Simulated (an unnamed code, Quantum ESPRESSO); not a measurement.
## One structure in several programs: CdH₂O₂ (P1, 5 atoms in the cell)

Self-consistent single point, at a second geometry (atoms moved at random). First geometry:

```
Cd(HO)2
1.0
    3.48248     0.00000     0.00000
   -1.74124     3.01592     0.00000
    0.00000     0.00000     4.59934
Cd H O
1 2 2
Cartesian
  0.00000   0.00000   0.00000
  1.74124   1.00531   2.53405
  0.00000   2.01061   2.06529
  1.74124   1.00531   3.49260
  0.00000   2.01061   1.10674
```

Second geometry:
```
Cd(HO)2
1.0
    3.48248     0.00000     0.00000
   -1.74124     3.01592     0.00000
    0.00000     0.00000     4.59934
Cd H O
1 2 2
Cartesian
  0.01281   0.05576   0.00344
  1.72071   1.01243   2.54410
  0.04493   2.05159   2.05625
  1.70844   0.91505   3.44420
 -0.00440   1.99700   1.15069
```

Shared settings, as the unnamed code writes them: kpoints.mp_grid.grid = 9 9 6; scf.occupations.method = fixed. Potentials and cutoffs stand in the table.

| code | model | ΔF from the first geometry (meV/atom) | pressure (GPa) | largest force (eV/Å) | gap on the mesh (eV) | cutoff |
|---|---|---|---|---|---|---|
| Quantum ESPRESSO | PBEsol, GBRV 1.5 ultrasoft (PBESOL) pseudopotentials | 77.9 | 10.23 | 5.588 | 1.803 | 40 Ry |
| unnamed code | PBEsol, PAW files made with PBE | 61.5 | 7.11 | 4.522 | 1.813 | default |

Size of the force on each atom (eV/Å): Sizes of forces hide their directions.

```json
[
 {"code": "Quantum ESPRESSO", "Cd1": "0.555", "H2": "5.349", "H3": "5.109", "O4": "5.588", "O5": "5.398"},
 {"code": "unnamed code", "Cd1": "0.529", "H2": "4.222", "H3": "4.020", "O4": "4.522", "O5": "4.365"}
]
```

Gaps are read on the mesh.

The spread over the programs that give each value: ΔF from the first geometry within 16.4 meV/atom; pressure within 3.12 GPa; largest force within 1.066 eV/Å; gap on the mesh within 0.010 eV. The potentials and cutoffs differ as well, so this isn't a spread between the programs alone, and neither row is shown to be converged with cutoff.

The unnamed code's pressure is given at a fixed set of plane waves, as the other plane-wave codes print theirs; with its correction for the finite basis it is 7.56 GPa (the shift of 0.44 GPa shows how far the cutoff is from converged).

The starting cell comes from a database of computed structures (which also holds hypothetical and non-ambient phases and stackings), without a prior relaxation at this level. Its lattice was rescaled by a random factor within 2.5 % of one. For this run, on top of that: atoms moved at random.

Keys are those of the unnamed code.
